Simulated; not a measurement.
# Mg2Sn, pressure series

The reference is Mg₂Sn (space group Fm-3m, No. 225; a = 6.7617 Å).

Cell and atoms are relaxed at each pressure.

Level of theory: r2SCAN/PAW, no spin-orbit coupling.

Notes on the quantities. enthalpy: H = E + PV relative to the base's energy.

```
change            lattice parameter a  band gap       enthalpy
----------------  -------------------  --------  -------------
base                          6.762 Å   0.20 eV              –
pressure −2 GPa               6.871 Å   0.11 eV  -0.33 eV/atom
pressure −1 GPa               6.814 Å   0.16 eV  -0.16 eV/atom
pressure 1.8 GPa              6.680 Å   0.26 eV  +0.28 eV/atom
pressure 4.2 GPa              6.588 Å   0.34 eV  +0.65 eV/atom
pressure 9 GPa                6.442 Å   0.26 eV  +1.34 eV/atom
pressure 18 GPa               6.241 Å   0.14 eV  +2.53 eV/atom
pressure 30 GPa               6.052 Å      zero  +3.97 eV/atom
pressure 45 GPa               5.879 Å      zero  +5.63 eV/atom
pressure 60 GPa               5.746 Å      zero  +7.16 eV/atom
```

Load acts through the strain it causes; cell and atoms are relaxed under it. Whether these cells are dynamically stable was not tested. Competing high-pressure phases were not computed.
